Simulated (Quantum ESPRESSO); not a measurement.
# Parameter sweep on Y (P1, 4 atoms in the cell)

```xyz
4
Lattice="3.6212 0.0000 0.0000 -1.8106 3.1361 0.0000 0.0000 0.0000 11.6513" Properties=species:S:1:pos:R:3 pbc="T T T"
Y     -0.0385     0.0262     0.0396
Y     -0.0433    -0.0650     5.8384
Y     -0.0077     2.0584     2.8306
Y      1.9001     1.1164     8.7684
```

Base run A: Quantum ESPRESSO with PBE, GBRV 1.5 ultrasoft (PBE) pseudopotentials, self-consistent single point.

Its settings: ecutwfc = 40 Ry; ecutrho = 320 Ry; occupations = smearing; smearing = fermi-dirac; degauss = 0.0073499 Ry; potentials = {Y: y_pbe_v1.4.uspp.F.UPF}; K_POINTS = automatic 6 6 2 0 0 0; conv_thr = 1e-10 Ry.

The starting cell was generated: these elements placed on a structure prototype, without a prior relaxation; it need not be a known phase or ordering of this composition. Its atoms were displaced at random from the sites of space group no. 194.

ΔF is the free energy per atom less that of run A. 

Run A gave: pressure (GPa) -0.62; largest force (eV/Å) 0.372; iterations 18.

Runs:
- B: diagonalization: default → rmm-davidson
- C: diagonalization: default → rmm-paro
- D: diago_david_ndim: default → 3
- E: diago_david_ndim: default → 4
- F: diago_full_acc: default → true

Question: Which runs reach the base run's state, and which is quickest in iterations?

Answer: Runs B, C, D, E, F gave the same state as A (within 1 meV/atom). The fewest iterations to that state were 17 (D); the most were 40.

| run | ΔF (meV/atom) | pressure (GPa) | largest force (eV/Å) | iterations |
|---|---|---|---|---|
| A | 0.00 | -0.62 | 0.372 | 18 |
| B | 0.00 | -0.62 | 0.372 | 29 |
| C | 0.00 | -0.62 | 0.372 | 40 |
| D | 0.00 | -0.62 | 0.372 | 17 |
| E | 0.00 | -0.62 | 0.372 | 18 |
| F | 0.00 | -0.62 | 0.372 | 20 |
